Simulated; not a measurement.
Reference: ZnS (F-43m), PBE with spin-orbit coupling, rigid bands (plane waves, PAW); axes and stresses refer to this cell.

```
ZnS
1.0
    0.00000     2.67826     2.67826
    2.67826     0.00000     2.67826
    2.67826     2.67826     0.00000
Zn S
1 1
Direct
  0.00000   0.00000   0.00000
  0.25000   0.25000   0.25000
```

The hole conductivity mass comes out as 0.86 mₑ, the Seebeck coefficient, n-type 1e19 cm⁻³ is -109 μV/K and the Seebeck coefficient, p-type 1e19 cm⁻³ is 385 μV/K.

```csv
Change,hole conductivity mass,"Seebeck coefficient, n-type 1e19 cm⁻³","Seebeck coefficient, p-type 1e19 cm⁻³"
biaxial stress in (001) of -1 GPa (compression positive),0.76 mₑ,?,334 μV/K
biaxial stress in (001) of 1 GPa (compression positive),0.77 mₑ,-109 μV/K,?
biaxial stress in (111) of 2 GPa (compression positive),0.76 mₑ,?,351 μV/K
hydrostatic pressure of -3 GPa (compression positive),0.91 mₑ,-105 μV/K,390 μV/K
uniaxial stress along [001] of -5 GPa (compression positive),0.64 mₑ,-105 μV/K,348 μV/K
uniaxial stress along [001] of 3 GPa (compression positive),0.57 mₑ,-109 μV/K,248 μV/K
```

Task: What belongs in the gaps?

Result: 
- biaxial stress in (001) of -1 GPa (compression positive), Seebeck coefficient, n-type 1e19 cm⁻³: -108 μV/K
- biaxial stress in (001) of 1 GPa (compression positive), Seebeck coefficient, p-type 1e19 cm⁻³: 355 μV/K
- biaxial stress in (111) of 2 GPa (compression positive), Seebeck coefficient, n-type 1e19 cm⁻³: -110 μV/K

Masses are for dilute carriers at 300 K, harmonic means over directions unless an axis is named. Seebeck coefficients are for the stated density at 300 K, with one relaxation time for all states and whether or not that doping can be reached. Stresses and pressures are the targets of the relaxation.  The structure type is held under load, also where the real crystal would transform.
